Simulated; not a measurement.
**Point defect V_N in an ideal free-standing model of monolayer AlN**

The numbers are results of PBE, PAW (plane waves to 420 eV), not measurements. Details: 32-site cell; 2×2×1 Γ-centred k-points; start: the N site; energies good to tenths of an eV.

Neighbours after relaxation, in Å: of the emptied site: Al 1.67, Al 1.76, Al 1.85.

Formation energies E_f are those of the neutral cell. Chemical conditions: Al-rich (Δμ(N) = -1.72 eV; only phases computed here count, gases as isolated molecules at 0 K); N-rich (Δμ(N) = 0.00 eV; only phases computed here count, gases as isolated molecules at 0 K). Reference phases: N: N2 molecule in a box.

```
charge  moment (μB)  point group  largest move off a lattice site (Å)  E_f, Al-rich (eV)  E_f, N-rich (eV)
------  -----------  -----------  -----------------------------------  -----------------  ----------------
0               1.0           C1                                 0.47               2.74              4.45
```

Point groups are those of the whole cell at tolerances of 0.03 and 0.1 Å ("near" where only the looser one holds); none is given for unsettled states.

All states together cost about 28 core-minutes (a rough figure).
